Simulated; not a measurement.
Consider Zr vacancy in rock-salt ZrN, neutral cell. The step: one Zr atom jumps into the vacancy from a nearby Zr site; the atom moves 3.10 Å along (0.00, -0.48, -0.48) of the unit cell; the moving atom starts with neighbours 2 N at 2.25, 2 N at 2.29, 2 N at 2.35 Å and ends with 2 N at 2.25, 2 N at 2.29, 2 N at 2.35 Å. DFT values are from the program (plane-wave PAW, 420 eV unless said) in a cell of 64 host sites, spin-restricted, static, with no finite-size correction. Forms of the defect that were not tried may lie lower. For the PBE band: the saddle point's order was not checked, and it lies on a symmetry element of the cell, where a band can be held.

```csv
Level,Forward barrier (eV),Cost of the band or of the saddle's single point
"CHGNet universal potential (has no charge state), its own band",2.26,-
"PBE, a 3×3×3 k-point mesh shifted by half a step, band relaxed",4.28,around 8 core-hours (rough)
"PBE, a 4×4×4 k-point mesh shifted by half a step, same geometries",4.32,roughly 30 core-minutes
"r2SCAN at 500 eV, a 3×3×3 k-point mesh shifted by half a step, same geometries",…,around 23 core-minutes (rough)
```

**Question.** Fill in the missing entries.

**Answer.** 
- r2SCAN at 500 eV, a 3×3×3 k-point mesh shifted by half a step, same geometries, Forward barrier (eV): 4.27

The program is a quantum-chemistry and plane-wave code.
